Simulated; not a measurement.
The parent structure is ZnGeP₂ in the chalcopyrite structure (space group I-42d, No. 122; a = 5.500 Å, c = 10.844 Å). Axes: x, y, z lie along a, b, c of the conventional cell.

All numbers come from PBE (PAW; 420 eV plane waves; no spin-orbit coupling).

The change: the symmetric strain tensor [0.0172 0.0107 0.0115; 0.0107 -0.0173 0.0131; 0.0115 0.0131 -0.0048]; the atoms relax in the strained cell.

Question: What does the calculation give for the energy relative to the base after the change?

Answer: The energy increases by 9.6 meV/atom.

Question: What happens to the largest internal atomic displacement?

Answer: The largest internal atomic displacement comes out as 0.027 Å.

Stability against distortions was not tested.
